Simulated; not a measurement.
Input:

```
HfO2
1.0
    3.60443     0.00000     0.00000
    0.00000     3.60443     0.02379
    0.00000     0.03474     5.26427
Hf O
2 4
Direct
  0.00000   0.00575   0.00008
  0.50000   0.49425   0.49992
  0.00000   0.50064   0.19323
  0.00000   0.49863   0.69307
  0.50000   0.99936   0.30677
  0.50000   0.00137   0.80693
```

No spin polarisation.

Computed with PBE, no spin-orbit coupling. Settings: 9×9×6 k-points, 0.05 eV Fermi–Dirac smearing.

Question: Predict the stress and space group.

Answer: 
- Stress (xx, yy, zz, yz, xz, xy; compression positive) = (0.02, 0.13, 0.10, -0.03, 0.00, 0.00) GPa
- Space group = P2_1/m (No. 11)

The cells carry an imposed strain or load. Stability against distortions was not tested. The cell was made from HfO2 (space group P4_2/nmc, No. 137) by this change: tensor shear ε_yz = +0.66 %. This is not the structure that HfO2 has at room temperature and ambient pressure.
